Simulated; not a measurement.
**(MgO)7/(ScN)7 rock salt (001) superlattice on ScN**

A (001) superlattice of 7 layers of MgO and 7 of ScN (both in the rock salt type), in-plane lattice that of ScN; the cell holds Mg7O7Sc7N7.

Method: PBE (plane waves to 420 eV, PAW). Scalar-relativistic, without spin–orbit coupling; PBE gaps are too small against experiment. Its k-point mesh 10×10×1, Fermi–Dirac width 0.01 eV.

```
Property                                                             Result
------------------------------------------------------------------  -------
period                                                              30.21 Å
in-plane lattice vector                                             3.190 Å
PBE gap of the superlattice over the mesh and listed points off it  0.12 eV
```

```xyz
28
Lattice="3.1901 0.0000 0.0000 0.0000 3.1901 0.0000 0.0000 0.0000 30.2105" Properties=species:S:1:pos:R:3 pbc="T T T"
Mg     0.0000     0.0000    -0.0464
O      1.5950     1.5950    -0.0256
Mg     1.5950     1.5950     2.0231
O      0.0000     0.0000     2.0172
Mg     0.0000     0.0000     4.0731
O      1.5950     1.5950     4.0744
Mg     1.5950     1.5950     6.1274
O      0.0000     0.0000     6.1274
Mg     0.0000     0.0000     8.1817
O      1.5950     1.5950     8.1804
Mg     1.5950     1.5950    10.2317
O      0.0000     0.0000    10.2377
Mg     0.0000     0.0000    12.3012
O      1.5950     1.5950    12.2804
Sc     1.5950     1.5950    14.4785
N      0.0000     0.0000    14.4787
Sc     0.0000     0.0000    16.7200
N      1.5950     1.5950    16.7194
Sc     1.5950     1.5950    18.9772
N      0.0000     0.0000    18.9771
Sc     0.0000     0.0000    21.2327
N      1.5950     1.5950    21.2327
Sc     1.5950     1.5950    23.4882
N      0.0000     0.0000    23.4883
Sc     0.0000     0.0000    25.7453
N      1.5950     1.5950    25.7460
Sc     1.5950     1.5950    27.9869
N      0.0000     0.0000    27.9866
```
